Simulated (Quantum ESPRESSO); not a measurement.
A self-consistent single point of InN (P6_3mc, 8 atoms in the cell) with Quantum ESPRESSO.

Method: Wu-Cohen GGA, GBRV 1.5 ultrasoft (PBE) pseudopotentials (plane waves; Quantum ESPRESSO).

```xyz
8
Lattice="3.4295 0.0000 0.0000 -1.7148 2.9701 0.0000 0.0000 0.0000 11.2274" Properties=species:S:1:pos:R:3 pbc="T T T"
In     0.0000     0.0000     0.0000
In     0.0000     0.0000     5.6137
In     1.7148     0.9900     8.4225
In     0.0000     1.9800     2.8089
N      0.0000     0.0000     9.1184
N      0.0000     0.0000     3.5047
N      1.7148     0.9900     6.3243
N      0.0000     1.9800     0.7106
```

Reference input (self-consistent single point, DFT, PBE, plane waves, GBRV 1.5 ultrasoft (PBE) pseudopotentials): ecutwfc = 40 Ry; ecutrho = 200 Ry; occupations = smearing; smearing = cold; degauss = 0.0073499 Ry; potentials = {In: in_pbe_v1.4.uspp.F.UPF, N: n_pbe_v1.2.uspp.F.UPF}; K_POINTS = automatic 9 9 3 0 0 0; conv_thr = 1e-11 Ry. This run's input differs from it in these lines:

```diff
@@ -17,2 +17,3 @@
  degauss = 0.0073499,
+ input_dft = 'wc',
 /
```

Output (repeated stretches shortened):

```
     Self-consistent Calculation

     iteration #  1     ecut=    40.00 Ry     beta= 0.70
     Minimization algorithm failed to find Fermi energy: reverting to bisection
     Possible cause: smearing is larger than the electronic band-gap.

     total energy              =    -609.25186827 Ry
     estimated scf accuracy    <       9.02204857 Ry

     iteration #  2     ecut=    40.00 Ry     beta= 0.70

     total energy              =    -612.29595864 Ry
     estimated scf accuracy    <       6.54931113 Ry

     iteration #  3     ecut=    40.00 Ry     beta= 0.70

     WARNING: integrated charge=    72.00017145, expected=    72.00000000

     total energy              =    -613.64020028 Ry
     estimated scf accuracy    <       0.22680006 Ry

   [... 9 blocks of this kind left out ...]

     iteration # 13     ecut=    40.00 Ry     beta= 0.70

     total energy              =    -613.68109126 Ry
     estimated scf accuracy    <          1.6E-11 Ry

     iteration # 14     ecut=    40.00 Ry     beta= 0.70
     End of self-consistent calculation

     the Fermi energy is    10.6843 ev

!    total energy              =    -613.68109126 Ry
     estimated scf accuracy    <          2.6E-13 Ry
     smearing contrib. (-TS)   =       0.00016766 Ry
     internal energy E=F+TS    =    -613.68125891 Ry

     convergence has been achieved in  14 iterations

     Forces acting on atoms (cartesian axes, Ry/au):

     atom    1 type  1   force =     0.00000000    0.00000000    0.00181795
     atom    2 type  1   force =     0.00000000    0.00000000    0.00181795
     atom    3 type  1   force =     0.00000000    0.00000000   -0.00055094
     atom    4 type  1   force =     0.00000000    0.00000000   -0.00055094
     atom    5 type  2   force =     0.00000000    0.00000000    0.00350624
   [... lines left out ...]

     Total force =     0.008796     Total SCF correction =     0.000000

          total   stress  (Ry/bohr**3)                   (kbar)     P=      120.00
   0.00083778   0.00000000   0.00000000          123.24        0.00        0.00
   0.00000000   0.00083778   0.00000000            0.00      123.24        0.00
   0.00000000   0.00000000   0.00077163            0.00        0.00      113.51

   JOB DONE.
```

The run converged in 14 iterations. Against the reference run the pressure goes from 17.11 to 12.00 GPa and the largest force stays at 0.123 eV/Å. The full log also holds: “WARNING: integrated charge=    72.00017145, expected=    72.00000000”. The full log also holds: “WARNING: integrated charge=    72.00000832, expected=    72.00000000”.

The starting cell was generated: these elements placed on a structure prototype, without a prior relaxation; it need not be a known phase or ordering of this composition. Its lattice was rescaled by a random factor within 2.5 % of one. With a pressure of about 12 GPa the cell is away from its equilibrium volume at this level. The run gives no clean gap (levels at the Fermi energy touch, overlap or are partly filled at this smearing), which alone does not show that the compound is a metal.

Cost on one core of a shared machine: roughly 2 min.
